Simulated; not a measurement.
For MoTc$_{3}$ (Pm-3m), PBEsol, DFPT electron-phonon coupling, linearised Boltzmann equation run with an electronic-structure code gives a transport coupling λ_tr = 1.014 and a Drude plasma energy ħω_p = 9.64 eV.

Task: Estimate the resistivity at 300 K from the high-temperature formula ρ = 2π λ_tr k_B T / (ħ ε₀ ω_p²), and say how the full Boltzmann solution compares.

Result: The scattering rate is 1/τ = 2π λ_tr k_B T/ħ = 2.50e14 s⁻¹ and ω_p = 1.46e16 s⁻¹, so ρ ≈ 13.2 μΩ·cm. The Boltzmann solution gives 11.7 μΩ·cm, 0.89 times the estimate; it lies lower because k_BT is not large against the phonon energies and the solution lets the distribution adjust.

A metal at this level (no band gap). Only scattering by harmonic phonons is included (no impurities, grain boundaries, electron-electron scattering or thermal expansion). Spin-orbit coupling is left out. The self-energy correction of the phonons between q points moved λ by about 2 %. The squared frequency of the phonon mode least converged on the k mesh is uncertain by about 13 %. The run warned that the eigensolver left some states short of its tolerance. Halving the electron mesh (24x24x24) moves the resistivity by up to 6 % at 300 K, the coupling by up to 3 %. Smearing 0.20 eV; phonons on a 4x4x4 q mesh, which this run doesn't test.

Computed structure with no diffraction record at hand here (it may be known, metastable or hypothetical): MoTc3 (Pm-3m).
